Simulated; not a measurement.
Start of a relaxation of monoclinic HfO2 with Nb and N, 48 sites, prepared with a machine-learned potential:

```
CELL_PARAMETERS angstrom
     10.32305     0.00000     0.00000
      0.00000    10.42402     0.00000
     -0.89830     0.00000     5.27654
ATOMIC_POSITIONS crystal
  Nb 0.13014 0.22071 0.71144
  Hf 0.13747 0.72909 0.70720
  Hf 0.63710 0.22839 0.70591
  Hf 0.63674 0.72796 0.70621
  Hf 0.36215 0.27230 0.29362
  Hf 0.36257 0.77028 0.29525
  Hf 0.86166 0.27132 0.29091
  Hf 0.86267 0.77159 0.29388
  Hf 0.36048 0.47741 0.78968
  Hf 0.36300 0.97831 0.79714
  Hf 0.86254 0.48000 0.79409
  Hf 0.86062 0.97765 0.79284
  Hf 0.13878 0.02023 0.20875
  Hf 0.13627 0.52187 0.20569
  Hf 0.63693 0.02124 0.20716
  Hf 0.63627 0.52101 0.20371
  N  0.03832 0.09421 0.84566
  O  0.03372 0.58613 0.84686
  O  0.53447 0.08551 0.84892
  O  0.53357 0.58513 0.84847
  O  0.46431 0.41367 0.14922
  O  0.46635 0.91311 0.15134
  O  0.96508 0.41440 0.14989
  O  0.96603 0.91511 0.15031
  O  0.46721 0.33631 0.65125
  O  0.46629 0.83571 0.65135
  O  0.97032 0.33708 0.64866
  O  0.96568 0.83700 0.65067
  O  0.03591 0.16643 0.34990
  O  0.03406 0.66462 0.34847
  O  0.53426 0.16392 0.35031
  O  0.53385 0.66329 0.34848
  O  0.22177 0.36654 0.96435
  O  0.22533 0.87081 0.97699
  O  0.72480 0.37159 0.97425
  O  0.72512 0.87061 0.97537
  O  0.27980 0.12604 0.03367
  O  0.27444 0.62662 0.02676
  O  0.77467 0.12824 0.02636
  O  0.77493 0.62761 0.02551
  O  0.27115 0.12371 0.53354
  O  0.27496 0.62421 0.52812
  O  0.77526 0.12191 0.52565
  O  0.77468 0.62214 0.52582
  O  0.22926 0.38360 0.46459
  O  0.22633 0.87866 0.47673
  O  0.72806 0.37850 0.47505
  O  0.72463 0.87821 0.47400
```

These are PBE (plane waves to 420 eV, PAW) values and carry that method's errors. Scalar-relativistic, without spin–orbit coupling; the runs are not spin-polarised. Its k-point mesh 2×2×4, Fermi–Dirac width 0.01 eV.

Held fixed: nothing of the cell; free forces relaxed under 0.03 eV/Å.

### Question
What does it relax into, and how much energy is released?

### Answer
The energy falls by 0.084 eV, and the end has space group P1.

```
CELL_PARAMETERS angstrom
     10.31006    -0.00631    -0.00424
     -0.00638    10.41633    -0.02311
     -0.89933    -0.01115     5.27805
ATOMIC_POSITIONS crystal
  Nb 0.13011 0.21884 0.71755
  Hf 0.13804 0.72869 0.70897
  Hf 0.63775 0.22772 0.70820
  Hf 0.63703 0.72771 0.70791
  Hf 0.36162 0.27287 0.29210
  Hf 0.36187 0.77090 0.29312
  Hf 0.86238 0.27207 0.29014
  Hf 0.86199 0.77173 0.29165
  Hf 0.35954 0.47672 0.78631
  Hf 0.36174 0.97858 0.79493
  Hf 0.86232 0.47912 0.79025
  Hf 0.86109 0.97804 0.79219
  Hf 0.13872 0.02253 0.21088
  Hf 0.13754 0.52170 0.20769
  Hf 0.63781 0.02133 0.20964
  Hf 0.63690 0.52094 0.20534
  N  0.03571 0.09374 0.84484
  O  0.03293 0.58635 0.84628
  O  0.53401 0.08516 0.84937
  O  0.53274 0.58491 0.84698
  O  0.46479 0.41346 0.14740
  O  0.46679 0.91326 0.15189
  O  0.96599 0.41442 0.14825
  O  0.96673 0.91554 0.15261
  O  0.46812 0.33615 0.65050
  O  0.46671 0.83588 0.65187
  O  0.97177 0.33706 0.64899
  O  0.96671 0.83655 0.65139
  O  0.03622 0.16768 0.35286
  O  0.03349 0.66464 0.34745
  O  0.53322 0.16335 0.35078
  O  0.53303 0.66341 0.34780
  O  0.22076 0.36491 0.96599
  O  0.22452 0.87025 0.97975
  O  0.72465 0.37115 0.97550
  O  0.72443 0.87042 0.97855
  O  0.28080 0.12666 0.03150
  O  0.27510 0.62629 0.02323
  O  0.77590 0.12858 0.02444
  O  0.77547 0.62779 0.02154
  O  0.27115 0.12469 0.53424
  O  0.27543 0.62408 0.52446
  O  0.77618 0.12167 0.52337
  O  0.77525 0.62155 0.52144
  O  0.22846 0.38373 0.46737
  O  0.22544 0.88009 0.47918
  O  0.72685 0.37856 0.47589
  O  0.72418 0.87853 0.47743
```
